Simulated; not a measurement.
```yaml
crystal:
  lattice:
    - [15.00000, 0.00000, 0.00000]
    - [0.00000, 15.00000, 0.00000]
    - [0.00000, 0.00000, 2.48821]
  atoms:
    - { symbol: Cu, position: [0.36029, 0.36029, 0.00000] }
    - { symbol: Cu, position: [0.34991, 0.50000, 0.50000] }
    - { symbol: Cu, position: [0.36029, 0.63971, 0.00000] }
    - { symbol: Cu, position: [0.50000, 0.34991, 0.50000] }
    - { symbol: Cu, position: [0.50000, 0.50000, 0.00000] }
    - { symbol: Cu, position: [0.50000, 0.65009, 0.50000] }
    - { symbol: Cu, position: [0.63971, 0.36029, 0.00000] }
    - { symbol: Cu, position: [0.65009, 0.50000, 0.50000] }
    - { symbol: Cu, position: [0.63971, 0.63971, 0.00000] }
```

Calculation: PBE (plane waves to 420 eV, PAW). Mesh 1×1×18. No spin polarisation. Periodic along z alone, with about 11 Å of vacuum beside it. A model structure. Symmetry and one short period hold its shape; lower forms weren't sought. Buckling under compression is shut out by symmetry and the short period.

Task: Say what this body is, and give its properties.

Result: Bare Cu wire along [100], 9 atoms a period. An idealised model, cut from the bulk lattice.
| Quantity | Value |
|---|---|
| largest distance between nuclei across the axis | 5.93 Å |
| energy over the bulk Cu | +653 meV/atom |
| PBE gap | none (under 0.01 eV) |
| work function (PBE) | 4.49 eV |
| axial stiffness dF/dε | 83 nN |
